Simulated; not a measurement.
An input (PBE, no spin-orbit coupling):

Input:
```yaml
crystal:
  lattice:
    - [2.7543310498, 0, 0.039386934]
    - [-1.3771655249, 2.3853206595, -0.019693467]
    - [0.0621676403, 0, 4.3473874311]
  atoms:
    - { symbol: Os, position: [0.6666666667, 0.3333333333, 0.75] }
    - { symbol: Os, position: [0.3333333333, 0.6666666667, 0.25] }
basis: { ecutwfc: 420, ecutrho_ratio: 4, xc_grid: 2, fft_grid_basis: typed }
kpoints: { mp_grid: { grid: [24, 24, 13] } }
hamiltonian:
  xc: pbe
  dispersion: none
  pseudopotentials: { kind: paw }
scf: { occupations: { method: fermi_dirac, width: 0.1 }, convergence: { dr2_threshold: 0.0000000002 } }
relax: { f_tol: 0.005, max_steps: 50 }
output: { forces: true, stress: true }
checkpoint: { write: state.ck, write_every: 1000 }
```

### Question
Which symmetry and how many k-points will the program report, and about how many plane waves at Γ?

### Answer
Space group C2/c (ITA 15) with 4 operations, k-points 1957 of 7488, and 561 plane waves at Γ.

### Question
And the final pressure?

### Answer
0.32 GPa (compression positive).

The cells carry an imposed strain or load. Stability against distortions was not tested. All final runs are without spin polarisation. The cell was made from Os in the hcp (Mg type) structure (space group P6_3/mmc, No. 194) by this change: tensor shear ε_xz = +1.43 %.
